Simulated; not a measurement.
Input and output of a self-consistent single point for Al₃Sc (P1, 4 atoms in the cell) (unnamed code).

Level of theory: PBE, PAW files (plane waves; the unnamed code).

The change in words: atoms moved at random. Reference geometry:
```
CELL_PARAMETERS angstrom
      4.07827     0.00000     0.00000
      0.00000     4.07827     0.00000
      0.00000     0.00000     4.07827
ATOMIC_POSITIONS crystal
  Sc 0.00000 0.00000 0.00000
  Al 0.00000 0.50000 0.50000
  Al 0.50000 0.00000 0.50000
  Al 0.50000 0.50000 0.00000
```

Reference input (self-consistent single point, DFT, PBE, plane waves, PAW files): basis.ecutwfc = 420 eV; kpoints.mp_grid.grid = 8 8 8; hamiltonian.xc = pbe; hamiltonian.pseudopotentials = {kind: paw} (an earlier, softer set of the program's PAW files); scf.occupations.method = gaussian; scf.occupations.width = 0.272 eV. This run's input differs from it in these lines:

Unnamed-code input:
```diff
@@ -6,6 +6,6 @@
   atoms:
-    - { symbol: Sc, position: [0.000000, 0.000000, 0.000000] }
-    - { symbol: Al, position: [0.000000, 0.500000, 0.500000] }
-    - { symbol: Al, position: [0.500000, 0.000000, 0.500000] }
-    - { symbol: Al, position: [0.500000, 0.500000, 0.000000] }
+    - { symbol: Sc, position: [-0.001544, 0.004824, -0.006553] }
+    - { symbol: Al, position: [0.020895, 0.497229, 0.494119] }
+    - { symbol: Al, position: [0.499556, -0.008536, 0.501195] }
+    - { symbol: Al, position: [0.481093, 0.506482, 0.011239] }
 basis:
```

Log, with long lists cut:

```
SCF iter   1: F=—  HF=-3750.388949 eV  |F-HF|=—  |Δ(HF+E_count)|=         —  Δρ=2.63e-2  dr2=9.13e-1  ethr=3.10e-3  ⟨swp⟩=5.1  Hψ=18838  notcnv=0
all-band conjugate gradients solve this SCF's bands
preconditioner: auto → Kerker (q_TF=auto, 2.226 Å⁻¹)
SCF iter   2: F=—  HF=-3750.211736 eV  |F-HF|=—  |Δ(HF+E_count)|=   1.77e-1  Δρ=1.68e-2  dr2=2.87e-1  ethr=3.10e-3  ⟨swp⟩=2.0  Hψ=6146  notcnv=0
SCF iter   3: F=—  HF=-3750.096533 eV  |F-HF|=—  |Δ(HF+E_count)|=   1.15e-1  Δρ=5.86e-3  dr2=3.91e-2  ethr=1.43e-3  ⟨swp⟩=3.0  Hψ=6806  notcnv=0
SCF iter   4: F=—  HF=-3750.085251 eV  |F-HF|=—  |Δ(HF+E_count)|=   1.13e-2  Δρ=9.23e-4  dr2=4.02e-4  ethr=1.96e-4  ⟨swp⟩=2.1  Hψ=4926  notcnv=0
SCF iter   5: F=—  HF=-3750.085141 eV  |F-HF|=—  |Δ(HF+E_count)|=   1.10e-4  Δρ=1.31e-4  dr2=1.44e-5  ethr=2.01e-6  ⟨swp⟩=2.8  Hψ=5277  notcnv=0
SCF iter   6: F=—  HF=-3750.085122 eV  |F-HF|=—  |Δ(HF+E_count)|=   1.96e-5  Δρ=1.78e-5  dr2=1.88e-7  ethr=7.21e-8  ⟨swp⟩=2.4  Hψ=4849  notcnv=0
SCF iter   7: F=-3750.085122 eV  HF=-3750.085122 eV  |F-HF|=1.58e-9  |Δ(HF+E_count)|=   2.75e-8  Δρ=3.25e-6  dr2=5.44e-9  ethr=5.00e-10  ⟨swp⟩=5.4  Hψ=15392  notcnv=0
SCF 1 converged in 7 iterations: F = -3750.085122 eV  dr2 = 5.44e-9
Free energy (F): -3750.085122 eV
Internal energy: -3750.035872 eV  (E = F + TS)
E sigma→0 (E₀):  -3750.060497 eV
Entropy (-TS):   -0.049249 eV (-12.312 meV/atom)
Fermi energy:    9.284569 eV
--- Forces (eV/Å), atoms counted from 1 ---
  atom   1  Sc    -0.20914256    -0.15731220     0.22206225
  atom   2  Al    -0.58628054     0.09285835     0.15075212
  atom   3  Al     0.13959497     0.21823548    -0.06410600
  atom   4  Al     0.65582580    -0.15378095    -0.30870897
--- Stress (GPa, compression-positive) ---
        2.430304       0.150212      -0.390910
        0.150212       2.166234       0.100526
       -0.390910       0.100526       2.477015
  P = ⅓ Tr σ = 2.3579 GPa (23.579 kbar)
  The stress holds the Pulay correction. Without it, at fixed plane waves, as pw.x and ABINIT print it: P = 2.3284 GPa
```

The run converged in 7 iterations. Against the reference run the free energy rises by 17.2 meV/atom, the pressure goes from 1.90 to 2.36 GPa and the largest force goes from 0.000 to 0.741 eV/Å.

The starting cell has typed, rounded lattice constants, without a prior relaxation at this level. Its lattice was rescaled by a random factor within 2.5 % of one. For this run, on top of that: atoms moved at random. The unnamed code's pressure includes its estimate of the finite-basis (Pulay) stress.

Cost on one core of a shared machine: roughly 40 s.
